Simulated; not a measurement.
Consider ZnCu$_{2}$SnS$_{4}$ (space group I-4, No. 82; a = 5.468 Å, c = 10.935 Å).

(Cell as relaxed with PBE.)

Levels (PAW, earlier PAW set): PBE (420 eV, no spin-orbit coupling); r2SCAN (500 eV, no SOC).

Each level relaxes its own structure.

```
quantity                  PBE  r2SCAN
-------------------  --------  ------
volume per atom      20.44 Å³     [?]
lattice parameter a   5.468 Å     [?]
lattice parameter c  10.935 Å     [?]
band gap                 zero     [?]
```

Q: Predict the r2SCAN column.

A: 
- volume per atom, r2SCAN: 19.83 Å³
- lattice parameter a, r2SCAN: 5.414 Å
- lattice parameter c, r2SCAN: 10.823 Å
- band gap, r2SCAN: 0.47 eV

PBE's volume per atom lies 0.61 Å³ above r2SCAN's (3.1 %); PBE's lattice parameter a lies 0.054 Å above r2SCAN's (1.0 %); PBE's lattice parameter c lies 0.112 Å above r2SCAN's (1.0 %); they disagree on the band gap. Neither level is exact; r2SCAN is the comparison here, not a measurement.

No phonon test of stability was made. The final runs are not spin-polarised. Gaps under 0.05 eV, about the width of the smearing, are given as zero. A zero or small gap of ZnCu2SnS4 can be the functional's error rather than a property of the material.
